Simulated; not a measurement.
# Amorphous Si₂₈O₂₈C₁₄

Preparation: random packing, a CHGNet melt and quench, and a DFT relaxation. O atoms were pushed apart under 1.9 Å during the dynamics, to hinder bonds among them. The hot cell started wider than the set density and was brought back towards it in steps. It is the lowest in DFT energy of 2 quenches. It is a model cell: composition and starting density were chosen by hand, and all elements were melted together. No dispersion term was used.

Methods: PBE, scalar-relativistic without spin-orbit coupling; r2SCAN, scalar-relativistic without spin-orbit coupling; HSE06, scalar-relativistic without spin-orbit coupling. Geometry, pressure, stress and energy are those of the PBE run. Its sampling: a 2×2×2 Γ-centred mesh; Fermi-Dirac width 0.01 eV; collinear spin, started from moments on atoms (at the end a net moment of 0.0 μB, with unpaired spins of both signs, a broken-symmetry state; no other order was tried). Other functionals are single points at the zone centre (r2SCAN at 500 eV; exact exchange cut at the cell's faces), free to take moments where seeds were set. In the spin-polarised cell the level spacing at the Fermi energy can part levels of unlike spin. So small a spacing is comparable to the bands' dispersion over the mesh, so it is a value of this cell and mesh.

Number of atoms in the cell: 70
Density (volume relaxed, without dispersion): 2.25 g/cm³
Volume per atom: 14.80 Å^3
Pressure on a 2×2×2 Γ-centred mesh: -0.02 GPa
Largest force and stress component on that mesh (the relaxation ran on the zone centre alone): 0.25 eV/Å and 1.4 GPa
Energy relative to alpha cristobalite + 6H silicon carbide (lowest mix at this level among the phases computed, not always the ambient ones): 0.506 eV/atom
Level spacing at the Fermi energy on a 2×2×2 Γ-centred mesh (PBE): 0.17 eV
Level spacing at the Fermi energy at the zone centre (PBE): 0.39 eV
Level spacing at the Fermi energy at the zone centre (r2SCAN): 0.61 eV
Level spacing at the Fermi energy at the zone centre (HSE06): 0.97 eV
Net moment: 0.00 μB (unpaired spins of both signs, a broken-symmetry state)

Neighbours within Si-Si 2.60 Å, Si-O 2.04 Å, Si-C 2.19 Å, O-O 1.58 Å, O-C 1.70 Å, C-C 1.78 Å count as bonded. Two cations that share two anions don't count as bonded, nor two that share one unless they lie closer than Si-Si 2.38 Å, Si-C 2.00 Å, C-C 1.63 Å.

```json
{
  "Mean coordination of Si": "3.89 (4 with 3, 23 with 4, 1 with 5)",
  "Mean coordination of O": "2.07 (26 with 2, 2 with 3)",
  "Mean coordination of C": "3.36 (9 with 3, 5 with 4)",
  "Mean Si-O bond": "1.665 Å (spread 0.052 Å, 57 counted)",
  "Mean Si-C bond": "1.908 Å (spread 0.062 Å, 30 counted)"
}
```

Its density started from a set value of 2.14 g/cm³. Cooling (nominally 200 K/ps over its main leg) ran many orders faster than in experiment, which tends to leave more defects and strain. Values belong to this one cell and scatter from quench to quench. The volume was free in the relaxation, at fixed shape. Stress components on the final sampling reach 1.4 GPa. On a 2×2×2 Γ-centred mesh force components of up to 0.25 eV/Å stay, since the relaxation ran on the zone centre alone.
